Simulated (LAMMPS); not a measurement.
One boundary with several potentials: a symmetric tilt boundary about [001] in Mo (bcc), boundary plane (210) of one grain on (2-10) of the other, Σ5.

Models:
- MEAM MoCoNiVFeAlCr_2nn.meam: classical force field (static), pair style meam, file MoCoNiVFeAlCr_2nn.meam (LAMMPS); Wang, J., Kwon, H., Kim, H.S. et al. A neural network model for high entropy alloy design. npj Comput Mater 9, 60 (2023).
- MEAM library.meam-Mo: classical force field (static), pair style meam, file library.meam (library.meam-Mo) (LAMMPS); Baskes, Phys Rev B, 46, 2727-2742 (1992)
- SNAP Mo_Chen_PRM2017.snap: machine-learned potential (static), pair style snap, file Mo_Chen_PRM2017.snap (LAMMPS)
- SNAP Mo_Zuo_JPCA2020.quadratic.snap: machine-learned potential (static), pair style snap, file Mo_Zuo_JPCA2020.quadratic.snap (LAMMPS); Y. Zuo, C. Chen, X, Li, Z. Deng, Y. Chen, J. Behler, G. Csányi, A. V. Shapeev, A. P. Thompson, M. A. Wood, S. P. Ong, "Performance and Cost Assessment of Machine Learning Interatomic Potentials" J. Phys. Chem. A 124, 4, 731-745 (2020)
- SNAP Mo_Zuo_JPCA2020.snap: machine-learned potential (static), pair style snap, file Mo_Zuo_JPCA2020.snap (LAMMPS); Y. Zuo, C. Chen, X, Li, Z. Deng, Y. Chen, J. Behler, G. Csányi, A. V. Shapeev, A. P. Thompson, M. A. Wood, S. P. Ong, "Performance and Cost Assessment of Machine Learning Interatomic Potentials" J. Phys. Chem. A 124, 4, 731-745 (2020)

| potential | energy | excess volume | lattice constant |
|---|---|---|---|
| MEAM MoCoNiVFeAlCr_2nn.meam | 1.74 J/m² | 0.31 Å | 3.147 Å |
| MEAM library.meam-Mo | 0.732 J/m² | 0.38 Å | 3.150 Å |
| SNAP Mo_Chen_PRM2017.snap | 1.94 J/m² | 0.45 Å | 3.160 Å |
| SNAP Mo_Zuo_JPCA2020.quadratic.snap | 2.06 J/m² | 0.27 Å | 3.170 Å |
| SNAP Mo_Zuo_JPCA2020.snap | 1.88 J/m² | 0.23 Å | 3.169 Å |

Caution: the potential MEAM library.meam-Mo is a first-neighbour MEAM set with a 4 Å cutoff, used here without a parameter file and away from the static properties it was fitted to.

Caution (row MEAM library.meam-Mo): the lowest energy was reached by under three starts, so a lower structure may have been missed.
